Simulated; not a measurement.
Base system: CsPbBr3 in the cubic perovskite structure (space group Pm-3m, No. 221).

```
CELL_PARAMETERS angstrom
      5.87207     0.00000     0.00000
      0.00000     5.87207     0.00000
      0.00000     0.00000     5.87207
ATOMIC_POSITIONS crystal
  Cs 0.00000 0.00000 0.00000
  Pb 0.50000 0.50000 0.50000
  Br 0.50000 0.00000 0.50000
  Br 0.00000 0.50000 0.50000
  Br 0.50000 0.50000 0.00000
```

Cartesian axes are those of the cell as printed.

Computed with PBEsol (PAW, spin-orbit coupling left out).

Perturbation: every lattice vector is shortened by 0.60 %, atoms relaxed at fixed cell.

### Question
Predict the stress tensor and what it implies for the stiffness.

### Answer
Stress of the strained cell less that of the base (GPa, compression positive):
```
   0.41    0.00    0.00
   0.00    0.41    0.00
   0.00    0.00    0.41
```

Then B = −ΔP/(ΔV/V₀) with ΔV/V₀ = -0.0179 gives secant stiffness values (nonlinear terms included at this strain): B ≈ 23 GPa.

No phonon test of stability was made. Many cubic perovskites are stable only at high temperature; tilts and polar distortions were not tested. This is not the structure that CsPbBr3 has at room temperature and ambient pressure.
